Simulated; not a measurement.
ZnO under load (space group P6_3mc), r2SCAN with spin-orbit coupling, rigid bands run with an electronic-structure code. Condition of this run: uniaxial stress along c of 2.2 GPa (compression positive) (the target of the relaxation). Band gap 1.25 eV, N_c = 2.39e18 cm⁻³ and N_v = 6.92e19 cm⁻³ at 300 K, conductivity masses along y (a = (3.25, 0.00, 0.00) Å; b = (-1.62, 2.81, 0.00) Å; c = (0.00, 0.00, 5.13) Å) of 0.207 mₑ (electrons) and 1.72 mₑ (holes). Take k_BT = 0.02585 eV.

### Question
Find the intrinsic carrier density and the intrinsic Fermi level.

### Answer
n_i = √(N_c N_v) exp(−E_g/2k_BT) = 1.29e19 × exp(−24.18) = 4.1e8 cm⁻³. The level lies (k_BT/2) ln(N_v/N_c) = 44 meV from mid-gap (positive towards the conduction band). Each 0.1 eV added to the gap lowers n_i by a factor of 6.9.

### Question
What thermal injection velocity √(2k_BT/πm) limits a ballistic channel along the direction named?

### Answer
1.18e7 cm/s for electrons and 4.10e6 cm/s for holes, a ratio of √(m_h/m_e) = 2.88, for dilute carriers.

Rigid bands with the computed gap; masses take one relaxation time for all states. Geometry: cell and atoms relaxed with PBEsol.
